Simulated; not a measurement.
Given:

End structure of the (101) surface of rutile SnO2 in its 1x1 cell (cut with top plane 2 O, bottom plane 2 O), outermost plane spacing 0.82 Å in the ideal cut:

```
CELL_PARAMETERS angstrom
      4.82742     0.00000     0.00000
      0.00000     5.81303     0.00000
      0.00000     0.00000    28.50000
ATOMIC_POSITIONS crystal
  O  0.68395 0.51726 0.28097
  O  0.81605 0.01726 0.28097
  Sn 0.95845 0.29975 0.31261
  Sn 0.54155 0.79975 0.31261
  O  0.18903 0.59546 0.33722
  O  0.31097 0.09546 0.33722
  O  0.69281 0.82935 0.37942
  O  0.80719 0.32935 0.37942
  Sn 0.00792 0.62111 0.40534
  Sn 0.49208 0.12111 0.40534
  O  0.19056 0.91195 0.43412
  O  0.30944 0.41195 0.43412
  O  0.68618 0.13878 0.47149
  O  0.81382 0.63878 0.47149
  Sn 0.00000 0.93107 0.50000
  Sn 0.50000 0.43107 0.50000
  O  0.18618 0.22336 0.52851
  O  0.31382 0.72336 0.52851
  O  0.69056 0.45019 0.56588
  O  0.80944 0.95019 0.56588
  Sn 0.99208 0.24103 0.59466
  Sn 0.50792 0.74103 0.59466
  O  0.19281 0.53279 0.62058
  O  0.30719 0.03279 0.62058
  O  0.68903 0.76668 0.66278
  O  0.81097 0.26668 0.66278
  Sn 0.04155 0.56239 0.68739
  Sn 0.45845 0.06239 0.68739
  O  0.18395 0.84488 0.71903
  O  0.31605 0.34488 0.71903
```

Set-up: 30 atoms, O20Sn10, 12.4 Å thick at the start; mesh 3x3x1; 0.025 eV smearing; dipole correction on; single point; on the structure that PBE left under its start's symmetry; no spin, no spin-orbit, no U.

What surface energy (mean of both faces) does the program with HSE06, at the PBE geometry give?

104 meV/Å²

Give the ionisation potential (bulk valence edge below the top vacuum level) at the level HSE06, at the PBE geometry.

8.66 eV

Give the electron affinity (the ionisation potential less the bulk band gap) at the level HSE06, at the PBE geometry.

6.28 eV
